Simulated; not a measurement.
## (CdS)7/(CuI)7 zinc blende (110) superlattice on CdS (CdS held in this type, which need not be the stable form)

A (110) superlattice of 7 layers of CdS and 7 of CuI (both in the zinc blende type), in-plane lattice that of CdS; the cell holds Cd7S7Cu7I7 (CdS held in this type, which need not be the stable form).

The numbers are results of PBE (plane waves to 420 eV, PAW), not measurements. Scalar-relativistic, without spin–orbit coupling; PBE gaps are too small against experiment; with elements this heavy it can move edges by tenths of an eV. Its k-point mesh 6×4×1, Fermi–Dirac width 0.01 eV.

The period is 30.07 Å and the in-plane lattice vector comes out as 4.190 Å. The strain of bulk CuI held on this lattice, in plane and along the normal comes out as -2.54 %, then +2.24 % and the PBE gap of the superlattice over the mesh and listed points off it comes out as 0.08 eV.

```xyz
28
Lattice="4.1902 0.0000 0.0000 0.0000 5.9253 0.0000 0.0000 0.0000 30.0716" Properties=species:S:1:pos:R:3 pbc="T T T"
Cd     0.0000     0.1793     0.1704
S      2.0951     1.5854    -0.0351
Cd     2.0951     3.0235     2.0888
S      0.0000     4.5034     2.1442
Cd     0.0000     0.0698     4.2383
S      2.0951     1.5518     4.2081
Cd     2.0951     3.0184     6.3174
S      0.0000     4.5021     6.3174
Cd     0.0000     0.0698     8.3965
S      2.0951     1.5518     8.4266
Cd     2.0951     3.0235    10.5459
S      0.0000     4.5034    10.4906
Cd     0.0000     0.1793    12.4643
S      2.0951     1.5854    12.6698
Cu     2.0951     2.7407    14.5785
I      0.0000     4.3581    14.8381
Cu     0.0000    -0.0806    16.9932
I      2.0951     1.4618    16.9280
Cu     2.0951     2.8605    19.1387
I      0.0000     4.4101    19.1671
Cu     0.0000    -0.0884    21.3532
I      2.0951     1.4560    21.3532
Cu     2.0951     2.8605    23.5677
I      0.0000     4.4101    23.5393
Cu     0.0000    -0.0806    25.7131
I      2.0951     1.4618    25.7784
Cu     2.0951     2.7407    28.1279
I      0.0000     4.3581    27.8683
```
